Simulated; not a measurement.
# CsPbBr3: response to strain

The reference is CsPbBr$_{3}$ in the cubic perovskite structure (space group Pm-3m, No. 221; a = 6.003 Å). Axes: x, y, z lie along the cube axes.

Strains are applied to the cell and any free atomic positions relax; under biaxial strain the out-of-plane vector relaxes too.

All numbers come from PBE (PAW; 420 eV plane waves; without spin-orbit coupling).

Notes on the quantities. energy relative to the base: free energy F.

```tsv
biaxial strain, plane normal [111], relaxed out of plane (%)	energy relative to the base (meV/atom)
0	0.0
0.5	0.1
1	?
1.5	1.2
2	2.1
2.5	3.3
```

Fit ΔE = Aε² + Bε³ (ε in %) to the rows shown and predict the withheld row.

Least squares on the printed values gives A = 0.525 and B = 0.0010 meV/atom (largest residual 0.0 meV/atom); this predicts 0.5 meV/atom, and the run gives 0.5 meV/atom, in agreement.

No phonon test of stability was made. Many cubic perovskites are stable only at high temperature; tilts and polar distortions were not tested. This is not the structure that CsPbBr3 has at room temperature and ambient pressure.
